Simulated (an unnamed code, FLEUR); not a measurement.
An unnamed-code input for a self-consistent single point of LiTaF6 (R-3, 8 atoms in the cell) (DFT, PBEsol, plane waves, PAW files made with PBE):

Unnamed-code input:
```yaml
# LiTaF6
crystal:
  lattice:
    - [2.53297700, 1.46241500, 4.43548000]
    - [-2.53297700, 1.46241500, 4.43548000]
    - [0.00000000, -2.92483000, 4.43548000]
  atoms:
    - { symbol: Li, position: [0.50000000, 0.50000000, 0.50000000] }
    - { symbol: Ta, position: [0.00000000, 0.00000000, 0.00000000] }
    - { symbol: F, position: [0.64967000, 0.24538700, 0.86097000] }
    - { symbol: F, position: [0.35033000, 0.75461300, 0.13903000] }
    - { symbol: F, position: [0.86097000, 0.64967000, 0.24538700] }
    - { symbol: F, position: [0.13903000, 0.35033000, 0.75461300] }
    - { symbol: F, position: [0.24538700, 0.86097000, 0.64967000] }
    - { symbol: F, position: [0.75461300, 0.13903000, 0.35033000] }
kpoints:
  mp_grid:
    grid: [6, 6, 6]
hamiltonian:
  xc: pbesol
  pseudopotentials:
    paw: { folder: ./paw }
    kind: paw
scf:
  occupations:
    method: fixed
output:
  forces: true
  eigenvalues: true
  stress: true
```

### Question
Give the FLEUR input for the same structure, mesh, smearing and functional.

### Answer
One input that does it (others would too):

Input of the input generator:

```
LiTaF6 FLAPW
&input film=f /
4.7866328872 2.7635637859 8.3818424313
-4.7866328872 2.7635637859 8.3818424313
-0.0000000000 -5.5271275719 8.3818424313
1.0
1.0 1.0 1.0

8
3 0.5000000000 0.5000000000 0.5000000000
73 -0.0000000000 -0.0000000000 -0.0000000000
9 0.6496700000 0.2453870000 0.8609700000
9 0.3503300000 0.7546130000 0.1390300000
9 0.8609700000 0.6496700000 0.2453870000
9 0.1390300000 0.3503300000 0.7546130000
9 0.2453870000 0.8609700000 0.6496700000
9 0.7546130000 0.1390300000 0.3503300000

&comp jspins=1 /
&exco xctyp='PBEs' /
&kpt div1=6 div2=6 div3=6 gamma=t /
&end /
```

```xml
<?xml version="1.0" encoding="UTF-8" standalone="no"?>
<fleurInput fleurInputVersion="0.39">
   <comment>
      LiTaF6 FLAPW                                                                                        
   </comment>
   <calculationSetup>
      <cutoffs Kmax="4.7" Gmax="18.8" GmaxXC="18.8" numbands="0"/>
      <scfLoop itmax="100" minDistance="0.00001" maxIterBroyd="99" imix="Anderson" alpha="0.05" precondParam="0.0" spinf="2.0"/>
      <coreElectrons ctail="T" frcor="F" kcrel="0" coretail_lmax="0"/>
      <xcFunctional name="PBEs" relativisticCorrections="F"/>
      <magnetism jspins="1"/>
      <soc l_soc="F" theta="0.0" phi="0.0" spav="F"/>
      <expertModes spex="0" secvar="F"/>
      <geometryOptimization l_f="T" forcealpha="1.0" forcemix="BFGS" epsdisp="0.00001" epsforce="0.00001"/>
      <ldaU l_linMix="F" mixParam="0.05" spinf="1.0"/>
   </calculationSetup>
   <cell>
      <bzIntegration valenceElectrons="70.0" mode="hist" fermiSmearingEnergy="0.0001">
         <kPointListSelection listName="default-1"/>
         <!-- k-points included here -->
         <xi:include xmlns:xi="http://www.w3.org/2001/XInclude" href="kpts.xml"> </xi:include>
      </bzIntegration>
      <!-- symmetry operations included here -->
      <xi:include xmlns:xi="http://www.w3.org/2001/XInclude" href="sym.xml"> </xi:include>
      <bulkLattice scale="1.0">
         <bravaisMatrix>
            <row-1>    4.7866328871999997     2.7635637859000002     8.3818424313000008</row-1>
            <row-2>   -4.7866328871999997     2.7635637859000002     8.3818424313000008</row-2>
            <row-3>    0.0000000000000000    -5.5271275719000004     8.3818424313000008</row-3>
         </bravaisMatrix>
      </bulkLattice>
   </cell>
   <atomSpecies>
      <species name="Lithium (Li)" element="Li" atomicNumber="3">
         <mtSphere radius="2.29" gridPoints="791" logIncrement="0.013"/>
         <atomicCutoffs lmax="8" lnonsphr="6"/>
         <electronConfig flipSpins="F">
            <coreConfig>(1s1/2)</coreConfig>
            <valenceConfig>(2s1/2)</valenceConfig>
            <stateOccupation state="(2s1/2)" spinUp="0.5" spinDown="0.5"/>
         </electronConfig>
         <energyParameters s="2" p="2" d="3" f="4"/>
      </species>
      <species name="Tantalum (Ta)" element="Ta" atomicNumber="73">
         <mtSphere radius="2.16" gridPoints="745" logIncrement="0.018"/>
         <atomicCutoffs lmax="8" lnonsphr="6"/>
         <electronConfig flipSpins="F">
            <coreConfig>(1s1/2) (2s1/2) (2p1/2) (2p3/2) (3s1/2) (3p1/2) (3p3/2) (4s1/2) (3d3/2) (3d5/2) (4p1/2) (4p3/2) (4d3/2) (4d5/2)</coreConfig>
            <valenceConfig>(5s1/2) (5p1/2) (5p3/2) (6s1/2) (4f5/2) (4f7/2) (5d3/2) (5d5/2)</valenceConfig>
            <stateOccupation state="(5d3/2)" spinUp="0.6" spinDown="0.6"/>
            <stateOccupation state="(5d5/2)" spinUp="0.9" spinDown="0.9"/>
         </electronConfig>
         <energyParameters s="6" p="6" d="5" f="5"/>
         <lo type="SCLO" l="0" n="5" eDeriv="0"/>
         <lo type="SCLO" l="1" n="5" eDeriv="0"/>
         <lo type="SCLO" l="3" n="4" eDeriv="0"/>
      </species>
      <species name="Fluorine (F)" element="F" atomicNumber="9">
         <mtSphere radius="1.21" gridPoints="421" logIncrement="0.025"/>
         <atomicCutoffs lmax="6" lnonsphr="4"/>
         <electronConfig flipSpins="F">
            <coreConfig>(1s1/2)</coreConfig>
            <valenceConfig>(2s1/2) (2p1/2) (2p3/2)</valenceConfig>
            <stateOccupation state="(2p1/2)" spinUp="0.8333333333333" spinDown="0.8333333333333"/>
            <stateOccupation state="(2p3/2)" spinUp="1.6666666666667" spinDown="1.6666666666667"/>
         </electronConfig>
         <energyParameters s="2" p="2" d="3" f="4"/>
      </species>
   </atomSpecies>
   <atomGroups>
      <atomGroup species="Lithium (Li)">
         <relPos label="                   1">1.000/2.000 1.000/2.000 1.000/2.000</relPos>
         <force calculate="T" relaxXYZ="TTT"/>
      </atomGroup>
      <atomGroup species="Tantalum (Ta)">
         <relPos label="                   2">.0000000000 .0000000000 .0000000000</relPos>
         <force calculate="T" relaxXYZ="TTT"/>
      </atomGroup>
      <atomGroup species="Fluorine (F)">
         <relPos label="                   3">-.3503300000 .2453870000 -.1390300000</relPos>
         <relPos label="                   4">.3503300000 -.2453870000 .1390300000</relPos>
         <relPos label="                   5">-.1390300000 -.3503300000 .2453870000</relPos>
         <relPos label="                   6">.1390300000 .3503300000 -.2453870000</relPos>
         <relPos label="                   7">.2453870000 -.1390300000 -.3503300000</relPos>
         <relPos label="                   8">-.2453870000 .1390300000 .3503300000</relPos>
         <force calculate="T" relaxXYZ="TTT"/>
      </atomGroup>
   </atomGroups>
   <output dos="F" band="F" slice="F">
      <checks vchk="F" cdinf="F"/>
      <bandDOS minEnergy="-.5*Htr" maxEnergy="0.5*Htr" sigma="0.015" storeEVData="T"/>
      <vacuumDOS vacdos="F" integ="F" star="F" nstars="0" locx1="0.0" locy1="0.0" locx2="0.0" locy2="0.0" nstm="0" tworkf="0.0"/>
      <unfoldingBand unfoldBand="F" supercellX="1" supercellY="1" supercellZ="1"/>
      <plotting iplot="0" polar="F">
         <plot TwoD="T" vec1="  1.0  0.0  0.0" vec2="  0.0  1.0  0.0" vec3="  0.0  0.0  1.0" zero="  0.0  0.0  0.0" file="plot"/>
      </plotting>
      <chargeDensitySlicing numkpt="0" minEigenval="0.0" maxEigenval="0.0" nnne="0" pallst="F"/>
      <specialOutput eonly="F"/>
      <magneticCircularDichroism mcd="F" energyLo="-10.0" energyUp="0.0"/>
   </output>
  <!-- We include the file relax.xml here to enable relaxations (see documentation) -->
  <xi:include xmlns:xi="http://www.w3.org/2001/XInclude" href="relax.xml"> <xi:fallback/> </xi:include>
</fleurInput>
```

Basis settings and potentials, where a program has them, do not carry over. This input uses DFT, PBEsol, all-electron FLAPW (FLEUR), scalar-relativistic valence.

The starting cell comes from a database of computed structures (which also holds hypothetical and non-ambient phases and stackings), without a prior relaxation at this level. For this run, on top of that: lattice scaled by 0.98.
